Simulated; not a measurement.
Start from a 24-atom supercell of BN in the h-BN type structure (space group P6_3/mmc, No. 194; a = 2.500 Å, c = 6.412 Å; layered, stacked along the Cartesian z axis) at its relaxed geometry.

Computed with PBEsol-D3(BJ), no spin-orbit coupling.

One neutral defect a cell, atoms relaxed at fixed cell.

One change was made to it. Results:

The total moment of the cell comes out as 0.0 μB; the largest displacement of a host atom from its site in the perfect cell comes out as 0.77 Å; the gap of the supercell changes from 4.08 eV to zero; the pressure goes from zero to 1.5 GPa.

**Question.** Which of these changes matches the shifts?
A) H interstitial (started 1.93 Å from the nearest host atom)
B) Al on a B site
C) N vacancy, symmetric start

**Answer.** A, H interstitial (started 1.93 Å from the nearest host atom). For comparison, the largest displacement of a host atom from its site in the perfect cell in the other runs: Al on a B site gives 0.50 Å; N vacancy, symmetric start gives 0.20 Å. With H, the large displacement is mostly a BN layer sliding sideways as a whole, not a local distortion around H.

The cells with H or an N vacancy have an odd number of electrons, so an isolated defect would carry an unpaired spin; a state with a moment, which could also open a gap, was not ruled out. The cell is small, so the values are those of an ordered compound at a high defect concentration; dilute-limit values will differ. A case with no gap was solved on a k-mesh chosen for an insulator, which is coarse for it. Defects with a symmetric start kept the site's symmetry and may sit on a saddle; the others started slightly shaken. Starting moments died away, wholly or in part, for H interstitial (started 1.93 Å from the nearest host atom), Al on a B site and N vacancy; another magnetic solution may exist.
